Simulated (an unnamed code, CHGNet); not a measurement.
For L1₀ (CuAu-type) FePd, the machine-learned potential CHGNet 0.3.0 (trained on PBE and PBE+U data) gives:

* **equilibrium lattice constant a**: 2.782 Å
* **c axis length**: 3.582 Å

What does HSE06-D3(BJ) (unnamed code, plane waves, PAW) give for the same quantities?


- lattice constant a: 2.703 Å (shrinks by 2.8 %)
- lattice parameter c: 3.698 Å (rises by 3.2 %)

Changes are worked out from the printed values.

Unless a cell is named, each level is at its own relaxed cell (CHGNet 0.3.0 13.86, HSE06-D3(BJ) 13.51 Å³/atom).

Spin-polarised runs: HSE06-D3(BJ) (parallel moments).

The unnamed code's density-functional and Hartree–Fock values are scalar-relativistic unless marked +SOC, with PAW data made under PBE.
